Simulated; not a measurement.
A calculation on GePd2 (P-62m, No. 189; cell taken from a computed entry) returned lattice constant a 6.773 Å, lattice parameter c 3.493 Å, cohesive energy 4.25 eV/atom.

**Question.** Which level of theory produced these numbers?
(A) r²SCAN+rVV10
(B) PBEsol
(C) LDA
(D) PBE

**Answer.** D, PBE

The others give: LDA 6.629 Å, 3.391 Å, 5.49 eV/atom; PBEsol 6.693 Å, 3.413 Å, 4.93 eV/atom; r²SCAN+rVV10 6.673 Å, 3.471 Å, 4.84 eV/atom.

Unless a cell is named, each level is at its own relaxed cell (LDA 14.34, PBE 15.42, PBEsol 14.71, r²SCAN+rVV10 14.88 Å³/atom).

The crystal itself was run without spin with LDA, PBEsol, r²SCAN+rVV10, PBE; a magnetic state was not tried in these runs.

Caveats: the relaxation could not lower the start's symmetry, so the cell can be a saddle point above a distorted one (LDA, PBEsol, r²SCAN+rVV10, PBE). The program's density-functional and Hartree–Fock values are scalar-relativistic unless marked +SOC, with PAW data made under PBE.
